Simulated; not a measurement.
## BeTe (zinc blende type) under epitaxial strain on (001)

In-plane vectors held, the normal and the atoms relaxed at PBE; strains carry about 0.1 % of mesh error. Materials are held in the type named, stable or not.

Values marked by level come from PBE (plane waves to 420 eV, PAW); r2SCAN (plane waves to 500 eV, PAW); PBE with spin-orbit coupling (plane waves to 420 eV, PAW); HSE06 (plane waves to 420 eV, PAW); HSE06 with spin-orbit coupling (plane waves to 420 eV, PAW). Geometries and values that name no level are of the first. Values not marked SOC have no spin–orbit coupling. HSE06 ran on meshes of its own (5×5×4, 4×4×3); its edges and gaps are taken over the mesh and over extra points off it, mostly where PBE has its edges.

| in-plane lattice of | strain a1 (%) | strain a2 (%) | strain along the normal (%) | PBE gap (eV) | HSE06 gap (eV) | HSE06+SOC gap (eV) |
|---|---|---|---|---|---|---|
| Si | -3.39 | -3.39 | +2.49 | 1.67 | 2.33 | – |
| BeTe -3 % | -2.99 | -2.99 | +2.20 | 1.71 | 2.37 | 2.06 |
| BeTe -1 % | -0.99 | -0.99 | ___ | 1.93 | 2.60 | 2.29 |
| ZnSe -2 % | -0.80 | -0.80 | +0.59 | 1.95 | 2.62 | 2.31 |
| BeTe +1 % | +1.01 | +1.01 | -0.80 | 1.92 | 2.59 | 2.31 |
| ZnSe | +1.22 | +1.22 | -0.94 | 1.90 | 2.57 | – |
| GaAs | +1.48 | +1.48 | -1.14 | 1.87 | 2.54 | – |
| Ge | +1.82 | +1.82 | -1.37 | 1.84 | 2.51 | – |
| BeTe +3 % | +3.01 | +3.01 | -2.33 | 1.74 | 2.40 | 2.16 |
| ZnSe +2 % | +3.25 | +3.25 | -2.50 | 1.72 | 2.38 | 2.14 |

Task: Fill in the missing entries.

Result: 
- BeTe -1 %, strain along the normal (%): +0.76
